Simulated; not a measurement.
Consider this model of amorphous Al$_{36}$O$_{54}$.

```xyz
90
Lattice="9.7392 0.0000 0.0000 0.0000 9.7392 0.0000 0.0000 0.0000 9.7392" Properties=species:S:1:pos:R:3 pbc="T T T"
Al     0.1455     8.5721     2.4828
Al     2.4888     1.0155     3.9800
Al     1.3649     3.4427     5.2423
Al     5.4504     6.4019     9.6117
Al     3.2718     5.3891     7.3910
Al     8.7154     4.8556     5.4861
Al     7.4306     0.4790     3.7236
Al     1.8946     2.3874     0.2198
Al     0.4458     4.6824     8.0264
Al     8.3544     8.1653     0.1196
Al     6.8706     1.5767     8.9186
Al     1.0495     9.2623     9.3797
Al     9.4563     5.8397     2.7943
Al     7.3742     3.4533     3.2248
Al     6.6841     2.4022     6.1505
Al     1.2196     7.3772     7.2969
Al     2.1050     6.3156     0.5646
Al     4.4203     6.3582     2.5838
Al     2.9819     9.1242     1.8215
Al     7.8007     4.3704     0.3936
Al     5.9545     8.8422     1.1393
Al     4.1527     7.8803     6.8463
Al     6.4993     6.3687     5.1364
Al     2.0116     3.9158     2.4427
Al     5.1268     1.5789     2.0868
Al     1.8798     0.2984     6.6464
Al     4.0679     2.8081     7.0229
Al     3.8072     0.1679     8.7290
Al     8.0814     6.5664     7.6609
Al     9.0803     1.7299     1.4181
Al     4.5185     4.0018     4.0714
Al     6.4331     9.0801     6.3646
Al     9.1381     7.8189     5.0807
Al     2.2559     7.9603     4.5070
Al     0.0064     2.0458     7.3213
Al     4.6409     3.6380     0.1369
O      5.1310     9.2493     7.5830
O      4.9763     3.0561     5.4945
O      5.6313     3.0722     2.8904
O      0.3330     4.5073     4.1460
O      3.9221     4.0091     8.3372
O      0.8646     8.5197     5.9075
O      8.7251     5.1677     8.8746
O      2.7977     6.8560     6.0976
O      3.6885     0.8553     2.6692
O      8.6552     9.0221     3.8144
O      0.9365     3.0784     8.6579
O      2.5744     8.6279     7.9216
O      0.6257     0.5451     7.9846
O      6.0673     4.6951     0.1753
O      7.9897     2.5707     0.2643
O      4.3425     9.0392     0.5001
O      5.7226     2.2553     7.6711
O      1.1138     5.3184     1.6361
O      3.3268     4.9628     3.1702
O      9.6922     6.1754     6.6829
O      1.0628     1.6773     5.7252
O      3.1471     3.3257     1.0544
O      3.0180     9.5520     5.2492
O      9.7003     3.7399     6.5488
O      7.1312     9.5965     9.7120
O      7.1874     5.4758     6.5315
O      2.6914     4.1013     6.2653
O      8.1906     6.3270     4.3678
O      7.5795     3.4878     4.9632
O      1.5266     9.5615     3.0598
O      9.6994     7.8904     8.6733
O      7.9094     8.0948     6.4601
O      3.8324     5.9997     0.7840
O      5.5223     5.5415     3.9413
O      6.1938     0.1883     2.5079
O      2.3788     0.6801     0.2137
O      1.7656     8.0391     0.8945
O      7.0614     7.1418     9.0252
O      0.8382     2.5902     1.6499
O      8.8721     7.3212     1.6423
O      0.7158     7.2167     3.7266
O      9.4999     0.0099     0.9817
O      1.8064     5.8856     8.4772
O      8.0009     1.7689     7.3893
O      5.3143     1.9393     0.3518
O      2.4491     2.7978     3.8964
O      3.1709     1.3736     7.5197
O      5.4778     7.7726     5.5550
O      6.6759     0.7515     5.2914
O      5.8370     7.1512     1.5897
O      3.4386     7.7750     3.0879
O      8.1793     1.8740     2.9316
O      4.5562     6.5298     7.9744
O      8.1527     4.6180     2.1354
```

Method: PBE, scalar-relativistic without spin-orbit coupling (plane waves to 420 eV, PAW).

It comes from a melt-quench run on a machine-learned potential (CHGNet), relaxed afterwards by DFT. O atoms were pushed apart under 1.9 Å during the dynamics, to hinder bonds among them. The hot cell started wider than the set density and was brought back towards it in steps. It is the lowest in DFT energy of 2 quenches. It is a model cell: composition and starting density were chosen by hand, and all elements were melted together. No dispersion term was used. Its density started from a set value of 3.30 and ended at 3.30 g/cm³. The quench (nominally 91 K/ps over its main leg) was far faster than any real one, so the model tends to hold more defects than a real film. A cell of this size samples the disorder only roughly. The volume was held where the preparation left it, at a PBE pressure of 2.5 GPa. Stress components on the final sampling reach 4.4 GPa.

Cut-offs for bonds: Al-Al 2.66 Å, Al-O 2.44 Å, O-O 1.58 Å. Two cations that share two anions don't count as bonded, nor two that share one unless they lie closer than Al-Al 2.59 Å.

### Question
Give the coordination numbers, mean bond lengths and angles.

### Answer

```json
{
 "Mean coordination of Al by anions": "4.97 (11 with 4, 15 with 5, 10 with 6)",
 "Mean coordination of O": "3.31 (39 with 3, 13 with 4, 2 with 5)",
 "Mean Al-O bond": "1.877 Å (spread 0.123 Å, 179 counted)",
 "Bond angle at Al": "mean 106.4°, spread 26.9°",
 "Bond angle at O": "mean 113.4°, spread 21.4°"
}
```

### Question
List the pairs of like atoms that count as bonded by the rules above.

### Answer
There are none by these rules.

### Question
What Bader charges do the atoms carry, from a run on the zone centre alone?

### Answer
Means (range): Al +2.54 e (+2.51 to +2.56), O -1.69 e (-1.73 to -1.67).
```csv
atom,charge (e)
Al1,+2.54
Al2,+2.53
Al3,+2.54
Al4,+2.54
Al5,+2.53
Al6,+2.55
Al7,+2.53
Al8,+2.52
Al9,+2.54
Al10,+2.52
Al11,+2.54
Al12,+2.55
Al13,+2.56
Al14,+2.53
Al15,+2.54
Al16,+2.55
Al17,+2.53
Al18,+2.54
Al19,+2.55
Al20,+2.54
Al21,+2.51
Al22,+2.53
Al23,+2.52
Al24,+2.55
Al25,+2.53
Al26,+2.55
Al27,+2.54
Al28,+2.54
Al29,+2.54
Al30,+2.53
Al31,+2.52
Al32,+2.52
Al33,+2.54
Al34,+2.54
Al35,+2.54
Al36,+2.54
O37,-1.68
O38,-1.68
O39,-1.70
O40,-1.68
O41,-1.69
O42,-1.70
O43,-1.68
O44,-1.70
O45,-1.69
O46,-1.69
O47,-1.69
O48,-1.72
O49,-1.68
O50,-1.70
O51,-1.70
O52,-1.68
O53,-1.67
O54,-1.68
O55,-1.67
O56,-1.71
O57,-1.69
O58,-1.69
O59,-1.68
O60,-1.72
O61,-1.69
O62,-1.68
O63,-1.68
O64,-1.71
O65,-1.69
O66,-1.69
O67,-1.70
O68,-1.69
O69,-1.68
O70,-1.68
O71,-1.70
O72,-1.71
O73,-1.70
O74,-1.68
O75,-1.69
O76,-1.67
O77,-1.70
O78,-1.71
O79,-1.73
O80,-1.67
O81,-1.69
O82,-1.70
O83,-1.68
O84,-1.69
O85,-1.70
O86,-1.67
O87,-1.68
O88,-1.70
O89,-1.68
O90,-1.69
```
